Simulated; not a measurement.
Given:

```xyz
2
Lattice="2.4719 0.0000 0.0000 -1.2360 2.1407 0.0000 0.0000 0.0000 2.2346" Properties=species:S:1:pos:R:3 pbc="T T T"
C      0.0000     1.4272     1.6759
C      1.2360     0.7136     0.5586
```

No spin polarisation.

A single point; the geometry was relaxed with PBEsol.

Method: r2SCAN, spin-orbit coupling left out. k-mesh 21×21×21 (Γ-centred); smearing 0.05 eV (Fermi–Dirac).

Problem. Predict the pressure and band gap.

Solution. 
```json
{
  "pressure": "8.6 GPa",
  "band_gap": "zero"
}
```

This crystal is hypothetical: carbon was put in place of beryllium in its hexagonal close-packed structure and relaxed within that symmetry. It is neither diamond nor graphite, and its stability was not tested.
